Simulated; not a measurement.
Starting geometry of a relaxation of a model of amorphous In9Ga9Zn9O41Ta2, as a machine-learned potential (CHGNet) left it. It is a model cell: composition and starting density were chosen by hand, and all elements were melted together.

```
Ga9In9Ta2Zn9O41
1.0
    9.60890     0.00000     0.00000
    0.00000     9.60890     0.00000
    0.00000     0.00000     9.60890
In Ga Zn O Ta
9 9 9 41 2
Cartesian
  3.88890   5.80180   8.29393
  6.08384   3.07559   7.12728
  9.08707   2.97756   9.42927
  2.40479   2.65491   2.21597
  3.37459   4.04367   5.06065
  7.29976   9.36211   5.27743
  8.06811   6.51425   2.20136
  9.34415   5.03739   5.93971
  0.26808   1.85906   5.87011
  6.57091   6.02626   5.03040
  1.68868   6.08909   3.36456
  3.33744   9.03431   2.54327
  4.14827   0.99314   9.20304
  3.23620   0.94320   5.76346
  7.83195   0.18240   8.25218
  0.41650   9.07616   3.34002
  7.43039   0.29312   1.78645
  4.04008   7.40357   4.78322
  1.35944   7.91933   6.34318
  2.28183   3.31200   8.22112
  7.42911   6.54499   7.96570
  4.60386   5.67990   2.38112
  1.29325   0.31704   0.23576
  8.59784   3.25400   2.95117
  5.60151   7.91340   0.63946
  5.34957   1.73468   3.67713
  4.96426   8.36390   7.17318
  9.30970   0.95179   9.01488
  2.54560   1.91768   0.01065
  7.11567   4.49784   2.21764
  1.64236   5.27067   5.07847
  4.23122   0.48465   7.38190
  3.89102   4.02075   7.21828
  5.53066   7.05590   8.47958
  1.63615   8.08628   9.42738
  7.84765   8.35904   7.10522
  7.27385   3.88546   8.98536
  3.31496   7.19579   2.95927
  1.74478   0.39498   2.29230
  0.46290   3.37189   7.46007
  8.77108   8.64802   2.04503
  7.44315   1.41560   6.81226
  2.93965   4.58543   2.89068
  1.16583   7.75293   4.32251
  8.77820   3.33654   4.84248
  0.36020   6.52039   7.42726
  4.86129   2.39276   5.39374
  8.24309   6.26599   4.35477
  0.61623   6.17788   1.82896
  1.59419   0.30120   6.51845
  7.06662   5.07631   6.59456
  8.41911   6.47838   0.02778
  5.39476   2.30919   9.02539
  7.56837   2.12403   1.53196
  4.83722   4.92341   0.53411
  2.23680   2.24693   4.66498
  4.67372   2.51931   2.06000
  6.74176   9.44431   0.09963
  4.85279   5.55804   4.53637
  0.47370   3.18659   1.64909
  2.07828   5.12961   9.17988
  6.03809   7.06441   2.25965
  6.47591   0.25866   3.39186
  3.33430   7.20518   6.56138
  3.80247   9.36478   4.35680
  5.83296   7.78352   5.41599
  9.06529   0.52878   4.46864
  4.13513   9.27103   0.90132
  0.74114   6.49365   9.41431
  6.05100   3.49878   0.92059
```

All values below come from PBE, scalar-relativistic without spin-orbit coupling (plane waves to 420 eV, PAW). Sampling: the zone centre alone; Fermi-Dirac width 0.02 eV; no spin polarisation. The cell may change its shape at fixed volume.

Neighbours within In-In 3.12 Å, In-Ga 2.90 Å, In-Zn 2.90 Å, In-O 2.74 Å, In-Ta 3.12 Å, Ga-Ga 2.68 Å, Ga-Zn 2.68 Å, Ga-O 2.24 Å, Ga-Ta 2.90 Å, Zn-Zn 2.68 Å, Zn-O 2.32 Å, Zn-Ta 2.90 Å, O-O 1.58 Å, O-Ta 2.60 Å, Ta-Ta 3.12 Å count as bonded. Two cations that share two anions don't count as bonded, nor two that share one unless they lie closer than In-In 3.04 Å, In-Ga 2.82 Å, In-Zn 2.82 Å, In-Ta 3.04 Å, Ga-Ga 2.61 Å, Ga-Zn 2.61 Å, Ga-Ta 2.82 Å, Zn-Zn 2.61 Å, Zn-Ta 2.82 Å, Ta-Ta 3.04 Å.

### Question
What does the relaxation do?

### Answer
The energy falls by 20 meV/atom in 19 steps, and the largest force component goes from 0.46 to 0.008 eV/Å. Self-consistency was reached. Stress components of up to 2.9 GPa stay. Mean coordination at one set of cut-offs (metal atoms count anions alone where O, N, F or Cl are present): In 5.67 to 5.56, Ga 4.33 to 4.22, Zn 4.00 to 4.00, O 3.34 to 3.29, Ta 5.50 to 5.50.

### Question
Which 6 atoms move most, and how (Å, apart from the cell's own change and a common shift)?

### Answer

```json
[
 {"atom": "O47", "dx": "0.44", "dy": "0.54", "dz": "-0.17"},
 {"atom": "In9", "dx": "-0.29", "dy": "-0.13", "dz": "0.30"},
 {"atom": "In2", "dx": "0.34", "dy": "0.01", "dz": "-0.11"},
 {"atom": "Ga14", "dx": "-0.27", "dy": "-0.17", "dz": "-0.09"},
 {"atom": "O56", "dx": "0.28", "dy": "-0.01", "dz": "-0.11"},
 {"atom": "O45", "dx": "-0.12", "dy": "-0.03", "dz": "0.22"}
]
```
